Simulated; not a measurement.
## Point-defect migration in KCl (Fm-3m)

Some mobile defects of KCl (Fm-3m). Level of theory: PBE, PAW (plane waves to 420 eV).

Barriers are those of the lowest checked hop between equivalent sites, from the lowest site run (climbing-image NEB, static, fixed cells, no finite-size terms; on the finer meshes named, energies are single points at the band's geometries). One hop need not carry long-range diffusion, and untried routes could be lower. Saddle orders were checked for a part of the study's bands only and are not shown. Vacancies start on their lattice site; split forms were not set up. Charge states are imposed.

| Defect | Route | Hop (Å) | Direction in the unit cell | Neighbours at the saddle | Cell |
|---|---|---|---|---|---|
| K vacancy, charge -1 | a nearby K jumps into the vacancy | 4.30 | (0.00, -0.48, -0.48) | 2 Cl at 2.85 Å | 64 sites, 2×2×2 shifted |
| interstitial Li, charge +1 | Li moves farthest | 3.19 | (0.00, -0.50, 0.00) | 2 Cl at 2.15 Å | 64 sites, 2×2×2 shifted |
| interstitial Cu, charge +1 | Cu moves farthest | 3.19 | (0.00, 0.00, -0.50) | 2 Cl at 2.11 Å | 64 sites, 2×2×2 shifted |

Task: Order these hops by barrier, lowest first, with values.

Result: interstitial Cu, charge +1: 0.30 eV; K vacancy, charge -1: 0.65 eV; interstitial Li, charge +1: 0.82 eV. Gaps under about 0.1 eV are within the calculation's error.
